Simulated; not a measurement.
## MgS, thickness series

Take MgS in the rock salt structure (space group Fm-3m, No. 225; a = 5.2297 Å) as the base. Axes: x, y, z lie along the cube axes.

Free-standing slabs (2 atom(s) a layer) normal to the z axis with 15 Å of vacuum; in-plane cell held at bulk.

All numbers come from PBE/PAW, spin-orbit coupling left out.

Notes on the quantities. excess energy per area of both faces: slab less bulk energy over the cell's area: twice a surface energy; layer's space group: with vacuum.

```csv
variant,band gap,thickness between the outermost nuclei,gap character,excess energy per area of both faces,layer's space group
base,2.76 eV,–,–,–,–
1 layer,2.12 eV,–,direct at M,–,P4/mmm (No. 123)
2 layers,3.20 eV,2.84 Å,"indirect, Γ–X (64 % along) → Γ",0.71 J/m²,P4/nmm (No. 129)
3 layers,2.75 eV,5.36 Å,"indirect, Γ–X (45 % along) → M",0.83 J/m²,P4/mmm (No. 123)
4 layers,2.91 eV,8.00 Å,"indirect, Γ → M",0.79 J/m²,P4/nmm (No. 129)
5 layers,2.72 eV,10.61 Å,"indirect, Γ → M",0.80 J/m²,P4/mmm (No. 123)
6 layers,2.78 eV,13.23 Å,"indirect, Γ → M",0.80 J/m²,P4/nmm (No. 129)
7 layers,2.70 eV,15.84 Å,"indirect, Γ → M",0.80 J/m²,P4/mmm (No. 123)
```

Slab and bulk use different k-meshes, which limits the precision of the excess energy. Whether these cells are dynamically stable was not tested. Labels are those of the standard path for the cell's own space group.
